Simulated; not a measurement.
B on the Ga site in zinc-blende GaAs. Computed with PBE, PAW (plane waves to 420 eV).

Input file:

Input:
```yaml
crystal:
  lattice:
    - [11.4913092, 0.0, 0.0]
    - [0.0, 0.0, -11.4913092]
    - [0.0, 11.4913092, 0.0]
  atoms:
    - { symbol: B, position: [-0.004156124, 0.001001734, 0.0029975864] }
    - { symbol: Ga, position: [-0.0006184703, 0.2504328307, 0.2502086988] }
    - { symbol: Ga, position: [0.2507748439, 0.0001131943, 0.2500143935] }
    - { symbol: Ga, position: [0.2492228074, 0.2500277214, -0.0000927699] }
    - { symbol: As, position: [0.1242792042, 0.1252404309, 0.374810133] }
    - { symbol: As, position: [0.1244486458, 0.375202551, 0.1255180587] }
    - { symbol: As, position: [0.3742807663, 0.1247143101, 0.1251203633] }
    - { symbol: As, position: [0.3746031531, 0.3750549313, 0.3756729772] }
    - { symbol: Ga, position: [-0.0000230733, 0.000414416, 0.4993358237] }
    - { symbol: Ga, position: [0.0006004382, 0.249654291, 0.7503651882] }
    - { symbol: Ga, position: [0.2497752668, -0.0006306434, 0.749593568] }
    - { symbol: Ga, position: [0.2504757514, 0.2498116214, 0.4994070605] }
    - { symbol: As, position: [0.1258566238, 0.124740031, 0.8698559769] }
    - { symbol: As, position: [0.125139946, 0.3750167574, 0.6242295862] }
    - { symbol: As, position: [0.3753410151, 0.1243157621, 0.6251700893] }
    - { symbol: As, position: [0.3748984839, 0.3742266741, 0.8749288338] }
    - { symbol: Ga, position: [-0.0004220779, 0.4996567584, -0.0005634169] }
    - { symbol: Ga, position: [0.0001052763, 0.7507023426, 0.2496697955] }
    - { symbol: Ga, position: [0.2496847251, 0.4992927194, 0.2498827012] }
    - { symbol: Ga, position: [0.2504722839, 0.7494231858, 0.0002400759] }
    - { symbol: As, position: [0.125655122, 0.6253520272, 0.3752455509] }
    - { symbol: As, position: [0.1289941693, 0.8764414166, 0.121961696] }
    - { symbol: As, position: [0.3750743273, 0.6247050142, 0.1257217077] }
    - { symbol: As, position: [0.3742189779, 0.8750496807, 0.3749693492] }
    - { symbol: Ga, position: [0.0006990952, 0.5001203362, 0.5003319461] }
    - { symbol: Ga, position: [0.0003641869, 0.7506897897, 0.7500704362] }
    - { symbol: Ga, position: [0.2502431275, 0.4992578458, 0.7500591542] }
    - { symbol: Ga, position: [0.2493519496, 0.7498325493, 0.5004066866] }
    - { symbol: As, position: [0.1256433305, 0.6249713684, 0.8745542318] }
    - { symbol: As, position: [0.1246107578, 0.8743275467, 0.6250984897] }
    - { symbol: As, position: [0.3750732717, 0.6245998119, 0.6243307587] }
    - { symbol: As, position: [0.374938659, 0.8743298185, 0.8754006211] }
    - { symbol: Ga, position: [0.5002100886, -0.0003924144, -0.0006444198] }
    - { symbol: Ga, position: [0.4999780799, 0.2506952746, 0.2503598832] }
    - { symbol: Ga, position: [0.7497539918, 0.0007025469, 0.2502435383] }
    - { symbol: Ga, position: [0.7506092949, 0.2495255, 0.0001304325] }
    - { symbol: As, position: [0.6253352544, 0.1256171601, 0.3746534153] }
    - { symbol: As, position: [0.6250434465, 0.3753919662, 0.1243233332] }
    - { symbol: As, position: [0.8760103533, 0.1299281834, 0.1236019453] }
    - { symbol: As, position: [0.8751961933, 0.3746286374, 0.3743389394] }
    - { symbol: Ga, position: [0.4999879096, 0.0006723317, 0.4995984691] }
    - { symbol: Ga, position: [0.5006202716, 0.2504760603, 0.7500450872] }
    - { symbol: Ga, position: [0.7501299886, -0.0000159058, 0.7507721743] }
    - { symbol: Ga, position: [0.7504570367, 0.2500416999, 0.4993653491] }
    - { symbol: As, position: [0.6249274423, 0.1242789529, 0.8752970347] }
    - { symbol: As, position: [0.6251960913, 0.3757113965, 0.6247375761] }
    - { symbol: As, position: [0.8746101373, 0.1243320416, 0.6248765423] }
    - { symbol: As, position: [0.8743829827, 0.3749339346, 0.8754778369] }
    - { symbol: Ga, position: [0.4995762436, 0.4993813616, -0.0002260977] }
    - { symbol: Ga, position: [0.5001803415, 0.7503596053, 0.2506719852] }
    - { symbol: Ga, position: [0.7494844418, 0.5005000741, 0.249687704] }
    - { symbol: Ga, position: [0.7506106567, 0.7499693028, 0.0004894478] }
    - { symbol: As, position: [0.6244503244, 0.6244435462, 0.3750402365] }
    - { symbol: As, position: [0.6243484185, 0.8747150143, 0.1253280669] }
    - { symbol: As, position: [0.8749924532, 0.6243518869, 0.125439654] }
    - { symbol: As, position: [0.8745408694, 0.8752749514, 0.3744281574] }
    - { symbol: Ga, position: [0.4994405821, 0.5002663068, 0.5004790986] }
    - { symbol: Ga, position: [0.4998571842, 0.7503781428, 0.7506708314] }
    - { symbol: Ga, position: [0.7495727742, 0.4993436483, 0.7500091437] }
    - { symbol: Ga, position: [0.7497267534, 0.7496209661, 0.5006285481] }
    - { symbol: As, position: [0.6244020181, 0.6248432638, 0.8745191107] }
    - { symbol: As, position: [0.6254757868, 0.8744725579, 0.6253299013] }
    - { symbol: As, position: [0.8745559472, 0.6255670408, 0.6253077093] }
    - { symbol: As, position: [0.8733009762, 0.8713541082, 0.878329137] }
  host:
    repeats: [2, 2, 2]
    atoms:
      - { symbol: Ga, position: [0.0, 0.0, 0.0] }
      - { symbol: Ga, position: [0.0, 0.5, 0.5] }
      - { symbol: Ga, position: [0.5, 0.0, 0.5] }
      - { symbol: Ga, position: [0.5, 0.5, 0.0] }
      - { symbol: As, position: [0.25, 0.25, 0.75] }
      - { symbol: As, position: [0.25, 0.75, 0.25] }
      - { symbol: As, position: [0.75, 0.25, 0.25] }
      - { symbol: As, position: [0.75, 0.75, 0.75] }
basis:
  ecutwfc: 420
  ecutrho_ratio: 4
  xc_grid: 2
kpoints:
  mp_grid: { grid: [2, 2, 2], shift: [0.5, 0.5, 0.5] }
hamiltonian:
  xc: pbe
  dispersion: none
  pseudopotentials: { kind: paw }
scf:
  n_extra_bands: 35
  occupations: { method: fermi_dirac, width: 0.01 }
relax:
  f_tol: 0.02
  max_steps: 90
checkpoint:
  write: qp0m0.run
  write_every: 1000
output:
  forces: true
```

Program output, shortened and rounded:

```
Relaxation: its limit of steps is 90 (relax.max_steps)
WARN dft: RAYON_NUM_THREADS=8 ignored (pool sized by the plan → 8); use --threads N
Pseudopotentials: kind: paw
Pseudopotential: B, paw, valence charge 3
Pseudopotential: Ga, paw, valence charge 13
Pseudopotential: As, paw, valence charge 15
Functional definition: PBE
Crystal: 64 atoms, lattice volume = 1517.430 Å³
Basis set: ecut = 420 eV, 29423 PW (Γ), exchange–correlation on 160×160×160 points (8 copies of the dense FFT grid, shifted against one another)
Bands: 478, of which v1, the nominal top of the filled ones, is band 443 counted from 1 (442 counted from 0)
Symmetry: 1 space group operations
Space group: P1 (ITA 1), of the structure as read, at distance tolerance 1.1e-4 Å
k-points: 4 of 8 (time reversal used)
Initial density: superposition of atomic densities (neutral atoms: chi_scale 0, normalization atom), corrected by the library's trained network
Initial wavefunctions: pseudopotential atomic-orbital guess
Eigensolver: davidson
Functional: x = pbe(κ = 0.804, μ = 0.219515), c = pbe(β = 0.066725)
SCF iter   1: F=—  HF=-272845.294786 eV  |F-HF|=—  |Δ(HF+E_count)|=         —  Δρ=1.78e-3  dr2=9.47e-2  ethr=1.77e-3  ⟨swp⟩=6.0  Hψ=7187  notcnv=0
all-band conjugate gradients solve this SCF's bands
preconditioner: auto → Resta (q_TF=auto, 2.494 Å⁻¹)
SCF iter   2: F=—  HF=-272845.246831 eV  |F-HF|=—  |Δ(HF+E_count)|=   4.80e-2  Δρ=9.82e-4  dr2=2.45e-2  ethr=1.07e-5  ⟨swp⟩=2.2  Hψ=3526  notcnv=0  defer=113
SCF iter   3: F=—  HF=-272845.246362 eV  |F-HF|=—  |Δ(HF+E_count)|=   4.68e-4  Δρ=5.43e-4  dr2=5.01e-3  ethr=2.76e-6  ⟨swp⟩=2.0  Hψ=2958  notcnv=0  defer=113
SCF iter   4: F=—  HF=-272845.244875 eV  |F-HF|=—  |Δ(HF+E_count)|=   1.49e-3  Δρ=1.99e-4  dr2=9.99e-4  ethr=5.65e-7  ⟨swp⟩=2.0  Hψ=2958  notcnv=0  defer=113
SCF iter   5: F=—  HF=-272845.245667 eV  |F-HF|=—  |Δ(HF+E_count)|=   7.93e-4  Δρ=6.70e-5  dr2=1.31e-4  ethr=1.13e-7  ⟨swp⟩=2.0  Hψ=2931  notcnv=0  defer=113
SCF iter   6: F=—  HF=-272845.245751 eV  |F-HF|=—  |Δ(HF+E_count)|=   8.42e-5  Δρ=3.05e-5  dr2=2.36e-5  ethr=1.48e-8  ⟨swp⟩=2.0  Hψ=3491  notcnv=0  defer=113
SCF iter   7: F=-272845.245756 eV  HF=-272845.245753 eV  |F-HF|=3.38e-6  |Δ(HF+E_count)|=   1.20e-6  Δρ=9.55e-6  dr2=1.10e-6  ethr=1.13e-9  ⟨swp⟩=4.0  Hψ=6831  notcnv=0
SCF 1 converged in 7 iterations: F = -272845.245756 eV  dr2 = 1.10e-6
relax step   1: F+E_penalty+E_count = -272845.24575603 eV  Δ(F+E_penalty+E_count) = +0.000e0 eV  max|allowed force component| = 1.589e0 eV/Å  Δτ_max = 0.0000 Å  (7 SCF iters, dr2 threshold 1.00e-5 eV, accepted)
relax step   2: F+E_penalty+E_count = -272846.35836451 eV  Δ(F+E_penalty+E_count) = -1.113e0 eV  max|allowed force component| = 6.785e-1 eV/Å  Δτ_max = 0.1949 Å  (6 SCF iters, dr2 threshold 1.00e-4 eV, accepted)
relax step   3: F+E_penalty+E_count = -272846.65058993 eV  Δ(F+E_penalty+E_count) = -2.922e-1 eV  max|allowed force component| = 1.775e-1 eV/Å  Δτ_max = 0.1095 Å  (6 SCF iters, dr2 threshold 2.88e-5 eV, accepted)
relax step   4: F+E_penalty+E_count = -272846.66770449 eV  Δ(F+E_penalty+E_count) = -1.711e-2 eV  max|allowed force component| = 9.818e-2 eV/Å  Δτ_max = 0.0522 Å  (6 SCF iters, dr2 threshold 2.16e-6 eV, accepted)
relax step   5: F+E_penalty+E_count = -272846.67341390 eV  Δ(F+E_penalty+E_count) = -5.709e-3 eV  max|allowed force component| = 3.974e-3 eV/Å  Δτ_max = 0.0168 Å  (6 SCF iters, dr2 threshold 6.60e-7 eV, accepted)
relax step   6: F+E_penalty+E_count = -272846.67341398 eV  Δ(F+E_penalty+E_count) = -7.171e-8 eV  max|allowed force component| = 3.974e-3 eV/Å  Δτ_max = 0.0000 Å  (3 SCF iters, accepted)
SCF converged after 3 iterations
Stability not checked: this state was not tested for a lower state beside it, because too few of the mixer's solves of this state at the end of the SCF gave a …
Free energy (F): -272846.673414 eV
Harris-Foulkes:  -272846.673414 eV  (|F-HF|=1.99e-8)
Internal energy: -272846.673414 eV  (E = F + TS)
E sigma→0 (E₀):  -272846.673414 eV
Fermi energy:    7.807580 eV
--- Per-component energies (eV) ---
  E_band       = -10492.632819
  E_kinetic    = 6899.531553
  E_local      = -125784.784119  (includes V_loc(G=0)·N_el)
  E_nonlocal   = -8276.855062
  E_hartree    = 63181.484865
  E_xc         = -4686.717377
  E_vxc        = -4342.970806  (∫ρ·V_xc dr)
  E_paw        = -120472.783977  (= ΣΔE_a)
  E_vpaw       = -5350.517281  (= ΣTr[D̂ρ^β])
  E_aug_tail   = -0.003273  (compensation charges beyond the density's cutoff)
  E_ewald      = -83706.546024
  E_smearing   = -0.000000  (= −TS)
  E_closure    = 0.000000  (closes the sum)
  Σ components = -272846.673414   (vs F -272846.673414, Δ=0.00e0)
  [band-id]    e_kinetic+e_local+e_nonlocal+2·e_hartree+e_vxc+e_vpaw+e_augmentation_tail = -10492.629258   (vs E_band -10492.632819, Δ=3.56e-3)
--- Forces (eV/Å), atoms counted from 1 ---
  atom   1  B     -0.00008195    -0.00022426    -0.00010701
  atom   2  Ga    -0.00168491     0.00350938    -0.00329593
  atom   3  Ga     0.00350130     0.00363968     0.00164585
  atom   4  Ga     0.00342876    -0.00219304    -0.00397368
  atom   5  As     0.00010291    -0.00076830    -0.00033827
  atom   6  As     0.00065304     0.00046747     0.00045330
  atom   7  As     0.00016384     0.00106715    -0.00075171
  atom   8  As    -0.00080962    -0.00013803     0.00034081
  atom   9  Ga    -0.00014515    -0.00001817     0.00002398
  atom  10  Ga     0.00186622    -0.00340316    -0.00334628
  atom  11  Ga     0.00350003    -0.00364171    -0.00185894
  atom  12  Ga     0.00037701     0.00281413    -0.00034362
  atom  13  As     0.00029447    -0.00061668    -0.00143252
  atom  14  As    -0.00154081    -0.00190196    -0.00174992
  atom  15  As     0.00136944    -0.00148150     0.00152687
  atom  16  As     0.00159083     0.00165099    -0.00158193
  atom  17  Ga    -0.00005083     0.00009369     0.00003847
  atom  18  Ga     0.00229724     0.00379335     0.00346161
  atom  19  Ga     0.00023451     0.00029961    -0.00284627
  atom  20  Ga     0.00355797     0.00148205     0.00374031
  atom  21  As    -0.00134670     0.00172918     0.00169339
  atom  22  As    -0.00126139     0.00160563     0.00009206
  atom  23  As     0.00140430    -0.00173970     0.00126354
  atom  24  As     0.00169650     0.00149174    -0.00154612
  atom  25  Ga    -0.00006791     0.00000404     0.00011487
  atom  26  Ga    -0.00170923    -0.00360450     0.00372605
  atom  27  Ga     0.00039586    -0.00037170     0.00259348
  atom  28  Ga     0.00025206    -0.00288939     0.00020211
  atom  29  As     0.00057866    -0.00056485    -0.00030584
  atom  30  As     0.00084734     0.00007896     0.00071735
  atom  31  As    -0.00053938     0.00046005    -0.00009946
  atom  32  As    -0.00000446    -0.00076893     0.00093616
  atom  33  Ga     0.00015324     0.00025612     0.00005664
  atom  34  Ga     0.00285075     0.00019019     0.00010431
  atom  35  Ga    -0.00359446     0.00345672    -0.00200430
  atom  36  Ga    -0.00359959     0.00175699    -0.00377682
  atom  37  As    -0.00156880     0.00169948     0.00164867
  atom  38  As    -0.00125117    -0.00166905    -0.00142188
  atom  39  As     0.00053139     0.00015948     0.00148408
  atom  40  As     0.00151906     0.00162753    -0.00134371
  atom  41  Ga    -0.00003903    -0.00000214    -0.00001987
  atom  42  Ga    -0.00276513    -0.00053585    -0.00026665
  atom  43  Ga    -0.00365558    -0.00338917     0.00176204
  atom  44  Ga     0.00005796    -0.00303089    -0.00026791
  atom  45  As     0.00072581    -0.00031774    -0.00026974
  atom  46  As    -0.00010900     0.00082860     0.00038211
  atom  47  As    -0.00068103    -0.00012632    -0.00086815
  atom  48  As    -0.00049135    -0.00050364     0.00034981
  atom  49  Ga    -0.00006931    -0.00002717     0.00005290
  atom  50  Ga    -0.00298288     0.00011164     0.00013290
  atom  51  Ga    -0.00002683     0.00010377     0.00305830
  atom  52  Ga    -0.00364742    -0.00213897     0.00330117
  atom  53  As     0.00030251    -0.00024823    -0.00069959
  atom  54  As     0.00057364     0.00020545     0.00026201
  atom  55  As    -0.00068256     0.00033830    -0.00024217
  atom  56  As    -0.00027614    -0.00061700     0.00008983
  atom  57  Ga     0.00002466     0.00021391     0.00015013
  atom  58  Ga     0.00280755    -0.00005338     0.00054154
  atom  59  Ga    -0.00045829    -0.00009678    -0.00292666
  atom  60  Ga    -0.00004172     0.00277353     0.00018318
  atom  61  As    -0.00177748     0.00125820     0.00183658
  atom  62  As    -0.00130858    -0.00175393    -0.00161624
  atom  63  As     0.00177242    -0.00111565     0.00117771
  atom  64  As    -0.00116257     0.00078464     0.00015724
  max |Σ_I F_I| component: 1.64e-7 eV/Å
--- Band table ---
  band table: none
--- Relaxed structure (6 steps of the walk, 6 accepted, 0 SCFs on fresh bases) ---
  F+E_penalty+E_count = -272846.67341398 eV   max|allowed force component| = 3.974e-3 eV/Å
  atoms:
    - { symbol: B, position: [-5.44734e-05, -7.26227e-06, -2.94469e-05] }
    - { symbol: Ga, position: [0.001026, 0.244849, 0.244822] }
    - { symbol: Ga, position: [0.244795, 0.001068, 0.244813] }
    - { symbol: Ga, position: [0.244788, 0.244827, 0.001055] }
    - { symbol: As, position: [0.125010, 0.125053, 0.375212] }
    - { symbol: As, position: [0.125003, 0.375237, 0.125025] }
    - { symbol: As, position: [0.375189, 0.125043, 0.125021] }
    - { symbol: As, position: [0.374944, 0.374987, 0.374961] }
    - { symbol: Ga, position: [-5.19494e-05, -8.48431e-06, 0.499962] }
    - { symbol: Ga, position: [-0.001135, 0.244835, 0.755125] }
    - { symbol: Ga, position: [0.244794, -0.001092, 0.755118] }
    - { symbol: Ga, position: [0.249970, 0.250012, 0.500777] }
    - { symbol: As, position: [0.110014, 0.110047, 0.889902] }
    - { symbol: As, position: [0.123953, 0.372320, 0.627639] }
    - { symbol: As, position: [0.372283, 0.123999, 0.627635] }
    - { symbol: As, position: [0.372275, 0.372321, 0.875964] }
    - { symbol: Ga, position: [-5.23245e-05, 0.499992, -3.74336e-05] }
    - { symbol: Ga, position: [-0.001137, 0.755154, 0.244801] }
    - { symbol: Ga, position: [0.249965, 0.500797, 0.249989] }
    - { symbol: Ga, position: [0.244805, 0.755135, -0.001115] }
    - { symbol: As, position: [0.123950, 0.627665, 0.372291] }
    - { symbol: As, position: [0.110033, 0.889921, 0.110019] }
    - { symbol: As, position: [0.372285, 0.627653, 0.123979] }
    - { symbol: As, position: [0.372276, 0.875981, 0.372303] }
    - { symbol: Ga, position: [-4.67825e-05, 0.499992, 0.499963] }
    - { symbol: Ga, position: [0.001027, 0.755139, 0.755112] }
    - { symbol: Ga, position: [0.249968, 0.499180, 0.749948] }
    - { symbol: Ga, position: [0.249962, 0.749968, 0.499163] }
    - { symbol: As, position: [0.125006, 0.624747, 0.874906] }
    - { symbol: As, position: [0.125001, 0.874935, 0.624723] }
    - { symbol: As, position: [0.374943, 0.624998, 0.624973] }
    - { symbol: As, position: [0.375189, 0.874937, 0.874910] }
    - { symbol: Ga, position: [0.499949, -8.71974e-06, -3.78576e-05] }
    - { symbol: Ga, position: [0.500748, 0.250016, 0.249982] }
    - { symbol: Ga, position: [0.755101, -0.001090, 0.244814] }
    - { symbol: Ga, position: [0.755089, 0.244843, -0.001118] }
    - { symbol: As, position: [0.627612, 0.124003, 0.372293] }
    - { symbol: As, position: [0.627608, 0.372330, 0.123974] }
    - { symbol: As, position: [0.889870, 0.110081, 0.110038] }
    - { symbol: As, position: [0.875935, 0.372328, 0.372304] }
    - { symbol: Ga, position: [0.499948, -6.05599e-06, 0.499962] }
    - { symbol: Ga, position: [0.499138, 0.250021, 0.749945] }
    - { symbol: Ga, position: [0.755101, 0.001070, 0.755119] }
    - { symbol: Ga, position: [0.749924, 0.250006, 0.499165] }
    - { symbol: As, position: [0.624697, 0.125053, 0.874901] }
    - { symbol: As, position: [0.624954, 0.374989, 0.624965] }
    - { symbol: As, position: [0.874892, 0.125044, 0.624726] }
    - { symbol: As, position: [0.874886, 0.375236, 0.874907] }
    - { symbol: Ga, position: [0.499950, 0.499997, -4.02771e-05] }
    - { symbol: Ga, position: [0.499141, 0.749969, 0.249993] }
    - { symbol: Ga, position: [0.749923, 0.499187, 0.249988] }
    - { symbol: Ga, position: [0.755108, 0.755147, 0.001054] }
    - { symbol: As, position: [0.624949, 0.624992, 0.374961] }
    - { symbol: As, position: [0.624700, 0.874931, 0.125028] }
    - { symbol: As, position: [0.874892, 0.624745, 0.125026] }
    - { symbol: As, position: [0.874884, 0.874928, 0.375213] }
    - { symbol: Ga, position: [0.499944, 0.499994, 0.499964] }
    - { symbol: Ga, position: [0.500752, 0.749977, 0.749947] }
    - { symbol: Ga, position: [0.749928, 0.500798, 0.749942] }
    - { symbol: Ga, position: [0.749917, 0.749967, 0.500775] }
    - { symbol: As, position: [0.627622, 0.627667, 0.875959] }
    - { symbol: As, position: [0.627610, 0.875986, 0.627634] }
    - { symbol: As, position: [0.875937, 0.627653, 0.627625] }
    - { symbol: As, position: [0.889888, 0.889921, 0.889889] }
```
